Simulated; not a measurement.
Start of a relaxation of (Ru,W) alloy cell RuW (hexagonal close-packed start), prepared with a machine-learned potential:

```xyz
32
Lattice="1.8798 -7.8154 -4.4939 -1.9836 7.7631 -4.4341 6.5725 2.0292 4.5636" Properties=species:S:1:pos:R:3 pbc="T T T"
W      1.6760    -0.8069    -3.3398
Ru     0.1702     1.8137    -3.3259
W      2.0299    -5.8829    -3.3504
Ru     2.4695     6.8281    -3.3030
W      2.8359     1.6956    -3.2759
Ru     2.8596     1.6815     1.1719
Ru     1.2546     4.3464    -3.3249
W      3.2428    -3.4947    -3.3590
Ru    -0.2554     6.9435    -3.2977
Ru     7.1679    -1.1950     1.2072
W      5.5258     1.4371     1.2299
Ru     4.0030     4.0490    -3.2965
Ru     4.0318     4.1419     1.1948
W      4.4164    -1.0340    -3.3285
W      5.1978     6.4901     1.2455
W      5.5199     1.4336    -3.2689
W      2.4799    -2.1510    -1.0959
W      0.9398     0.6053    -1.0716
W      0.8812     0.5443    -5.5843
Ru     3.1884     5.4852    -1.0267
W      3.6270     0.3145    -1.0391
Ru     3.5699     0.3205    -5.5069
Ru     2.0870     2.9827    -1.0772
W      4.0286    -4.8061    -1.0935
W      2.4975    -2.1589    -5.5993
Ru    -0.6243     3.2188    -5.5335
Ru     6.4160     0.1549     3.4660
Ru     4.8129     2.7189    -1.0210
W      6.6969    -4.9661    -1.1060
Ru     5.1091    -2.3524    -1.0814
Ru     1.2873    -4.5579    -5.5927
W      6.3399     0.0678    -1.0120
```

These are PBE (plane waves to 420 eV, PAW) values and carry that method's errors. Spin–orbit coupling is left out; the runs are not spin-polarised. Its k-point mesh 5×5×5, Fermi–Dirac width 0.05 eV.

Held fixed: nothing of the cell; free forces relaxed under 0.03 eV/Å.

Q: What does it relax into, and how much energy is released?

A: The energy falls by 3.385 eV, and the end has space group P1.

```xyz
32
Lattice="1.5003 -7.9213 -4.7741 -2.0757 7.4622 -4.2104 6.8628 2.3429 5.0269" Properties=species:S:1:pos:R:3 pbc="T T T"
W      1.5180    -0.7488    -3.2925
Ru     0.0336     1.7309    -3.2434
W      1.7306    -5.9121    -3.5577
Ru     2.4412     6.5057    -2.8607
W      2.7811     1.7991    -2.9556
Ru     2.8657     1.5263     1.2049
Ru     1.1267     4.1674    -3.0597
W      3.0415    -3.5321    -3.3326
Ru    -0.3515     6.4831    -3.1507
Ru     7.2440    -0.8214     1.7685
W      5.5469     1.5794     1.6338
Ru     3.8916     4.2422    -2.7431
Ru     4.1566     3.9625     1.3883
W      4.1914    -1.0589    -3.1737
W      5.3442     6.3051     1.7843
W      5.4441     1.3902    -2.8788
W      2.1922    -2.3904    -1.1454
W      1.0161     0.7551    -0.9992
W      0.5196     0.1278    -5.6228
Ru     3.4882     5.8305    -0.5727
W      3.5488     0.0714    -0.8583
Ru     3.3092     0.3390    -5.3516
Ru     2.2482     3.3717    -0.7568
W      3.8341    -4.9079    -1.1283
W      2.3115    -2.1746    -5.6427
Ru    -0.9890     2.5186    -5.5324
Ru     6.6299     0.7761     3.9228
Ru     4.6312     2.4146    -0.7097
W      6.6185    -4.6083    -0.9201
Ru     4.9524    -2.4432    -0.9561
Ru     1.0435    -4.5794    -5.7394
W      6.3150    -0.0400    -0.6301
```
